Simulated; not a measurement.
Start from Pd in the fcc (Cu type) structure (space group Fm-3m, No. 225; a = 3.9104 Å; relaxed with 0.1 eV smearing). Axes: x, y, z lie along the cube axes.

Structures relaxed with plane-wave PAW DFT at the r2SCAN level (unnamed code 500 eV), spin-orbit coupling left out.

Base:

Simulated powder pattern, Cu Kα1, λ = 1.54056 Å (kinematic, ideal powder, no thermal factors, no anomalous dispersion; the 10 strongest lines at most, above 2 %, up to 2θ = 90°):

| 2θ (°) | I/Imax (%) | hkl |
|---|---|---|
| 39.90 | 100 | (111) |
| 46.40 | 48 | (200) |
| 67.72 | 29 | (220) |
| 81.58 | 34 | (311) |
| 86.06 | 10 | (222) |

After one change:

Simulated powder pattern, Cu Kα1, λ = 1.54056 Å (kinematic, ideal powder, no thermal factors, no anomalous dispersion; the 10 strongest lines at most, above 2 %, up to 2θ = 90°):

```json
[
 {"2θ (°)": "40.17", "I/Imax (%)": "100"},
 {"2θ (°)": "44.21", "I/Imax (%)": "19"},
 {"2θ (°)": "47.95", "I/Imax (%)": "29"},
 {"2θ (°)": "67.26", "I/Imax (%)": "20"},
 {"2θ (°)": "70.15", "I/Imax (%)": "8.8"},
 {"2θ (°)": "78.59", "I/Imax (%)": "13"},
 {"2θ (°)": "84.06", "I/Imax (%)": "22"},
 {"2θ (°)": "86.77", "I/Imax (%)": "10"}
]
```

**Question.** Which of these changes matches the shifts?
A) biaxial strain +3.65 %, plane normal [110], relaxed out of plane
B) biaxial strain −3.05 %, plane normal [001], relaxed out of plane
C) biaxial strain +0.90 %, plane normal [001], relaxed out of plane
D) biaxial strain +0.80 %, plane normal [001], relaxed out of plane

**Answer.** B, biaxial strain −3.05 %, plane normal [001], relaxed out of plane. Its volume per atom is 14.71 Å³ against 14.95 Å³, and its space group is I4/mmm (No. 139).

A biaxial case was relaxed in a doubled cell and then solved in the primitive one. No phonon test of stability was made. The final runs are not spin-polarised. Pd lies near a magnetic instability that expansion can trigger; it was not tested. Pd has a high density of states at the Fermi level and may be magnetic at this level.
